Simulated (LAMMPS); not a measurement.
MD of Al (fcc) with 90 % of Al sites Cu at zero pressure over temperature, 2048 atoms; each row names its start.

Model: classical MD, pair style adp, file AlCu.adp, run in LAMMPS.

| T (K), start | state | volume | enthalpy | first peak of g(r), Al-Cu | coordination number of Al by Cu | D(Al) | D(Cu) | viscosity |
|---|---|---|---|---|---|---|---|---|
| 300, crystal | crystal; no diffusion seen in 30 ps | 12.0250 ± 0.0003 Å³/atom | -3.5132 ± 0.0001 eV/atom | 2.51 Å, height 7.6 | 10.7 (counted to 3.06 Å) | - | - | - |
| 920, crystal | crystal; no diffusion seen in 30 ps | 12.3710 ± 0.0007 Å³/atom | -3.3499 ± 0.0003 eV/atom | 2.52 Å, height 5.0 | 11.0 (counted to 3.14 Å) | - | - | - |
| 1250, melt | liquid | 13.132 ± 0.004 Å³/atom | -3.1575 ± 0.0006 eV/atom | 2.46 Å, height 3.9 | 10.4 (counted to 3.18 Å) | (2.9 ± 0.2) × 10^-6 cm²/s | (8.9 ± 0.4) × 10^-6 cm²/s | 10 ± 3 mPa s |
| 1510, melt | liquid | 13.480 ± 0.008 Å³/atom | -3.055 ± 0.001 eV/atom | 2.47 Å, height 3.5 | 10.0 (counted to 3.18 Å) | (10 ± 1) × 10^-6 cm²/s | (2.27 ± 0.03) × 10^-5 cm²/s | 8 ± 1 mPa s |
| 1840, melt | liquid | 13.940 ± 0.003 Å³/atom | -2.9313 ± 0.0007 eV/atom | 2.47 Å, height 3.2 | 9.6 (counted to 3.18 Å) | (2.4 ± 0.2) × 10^-5 cm²/s | (4.6 ± 0.1) × 10^-5 cm²/s | 2.8 ± 0.4 mPa s |

Caution (rows 300, crystal; 920, crystal): the random arrangement on this lattice is imposed, and need not be a phase that exists in equilibrium.

Caution (rows 920, crystal; 1250, melt; 1510, melt; 1840, melt): a run this short can hold a crystal over, or a liquid under, the potential's own melting point, which these runs don't give.

States go by the mean squared displacement: a species diffuses where it passes 1.5 Å², still rises and gives D over 1e-6 cm²/s; a crystal has left its structure where atoms lie 0.35 Å off their sites on average or a cubic box changes its shape by 3 %, or the axial ratios of another lie 8 % off the starting cell's, which the potential's own relaxation can also do.

Errors of D are the spread over four groups of atoms in one short run; a floor of about 5 %, a picked value, is safer.

Errors shown are sampling errors alone.
